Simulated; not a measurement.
Monolayer 1T PtSe2 under +6 % biaxial strain

All values below come from PBE (plane waves to 420 eV, PAW).

Slab: 3 atoms; k 12x12x1, smearing 0.025 eV, dipole-corrected; all atoms relaxed; symmetry of the start imposed; no spin, no spin-orbit, no U.

```
Quantity                                                                         Result
-----------------------------------------------  --------------------------------------
gap of the slab on its k-mesh                                                   0.93 eV
highest filled level below the top vacuum level                                 5.58 eV
energy released by relaxation                                                   0.13 eV
cost                                             about 60 core-seconds (a rough figure)
```
